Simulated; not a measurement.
Starting structure for the (21-33) surface of hcp Re in its 1x1 cell, outermost plane spacing 0.13 Å in the ideal cut.

```
CELL_PARAMETERS angstrom
      5.27108     0.00000     0.00000
      0.73084     7.30741     0.00000
      0.00000     0.00000    26.50000
ATOMIC_POSITIONS crystal
  Re 0.33252 0.90482 0.30716
  Re 0.84753 0.79661 0.31204
  Re 0.42255 0.25553 0.33645
  Re 0.93755 0.14732 0.34133
  Re 0.51257 0.60624 0.36574
  Re 0.02758 0.49803 0.37063
  Re 0.60260 0.95696 0.39504
  Re 0.11760 0.84874 0.39992
  Re 0.69262 0.30767 0.42433
  Re 0.20762 0.19946 0.42921
  Re 0.78264 0.65838 0.45362
  Re 0.29765 0.55017 0.45850
  Re 0.87267 0.00910 0.48291
  Re 0.38767 0.90088 0.48779
  Re 0.96269 0.35981 0.51221
  Re 0.47770 0.25159 0.51709
  Re 0.05272 0.71052 0.54150
  Re 0.56772 0.60231 0.54638
  Re 0.14274 0.06123 0.57079
  Re 0.65775 0.95302 0.57567
  Re 0.23277 0.41195 0.60008
  Re 0.74777 0.30373 0.60496
  Re 0.32279 0.76266 0.62937
  Re 0.83779 0.65444 0.63426
  Re 0.41281 0.11337 0.65867
  Re 0.92782 0.00516 0.66355
  Re 0.50284 0.46408 0.68796
  Re 0.01784 0.35587 0.69284
```

Level of theory: PBE (plane waves to 420 eV, PAW).

Slab: 28 atoms, 10.2 Å thick at the start (thin: gaps and levels are the slab's own); k 7x5x1, smearing 0.1 eV, dipole-corrected; all atoms relaxed; start symmetry kept, larger cells not searched; no spin, no spin-orbit, no U.

Task: Which atoms move most when this structure relaxes, how far, and what energy is gained?

Result: the energy falls by 1.29 eV. Moves over a fifth of the largest (Å, atoms counted from 1):

```
atom     Δx     Δy     Δz
----  -----  -----  -----
Re1   -0.30   0.03   0.19
Re28   0.30  -0.03  -0.19
Re2   -0.25   0.02   0.19
Re27   0.25  -0.02  -0.19
Re6    0.04   0.10  -0.15
Re23  -0.04  -0.10   0.15
Re3    0.00  -0.17   0.04
Re26   0.00   0.17  -0.04
Re5   -0.05  -0.14  -0.01
Re24   0.05   0.14   0.01
Re4    0.00   0.10   0.09
Re25   0.00  -0.10  -0.09
```

Path of the relaxation:

```csv
step,E − E_final (eV),largest force component (eV/Å)
1,1.289,1.644
2,0.603,1.276
5,0.197,0.134
6,0.135,0.196
8,0.061,0.230
9,0.025,0.193
13,0.001,0.057
15,0.000,0.013
```
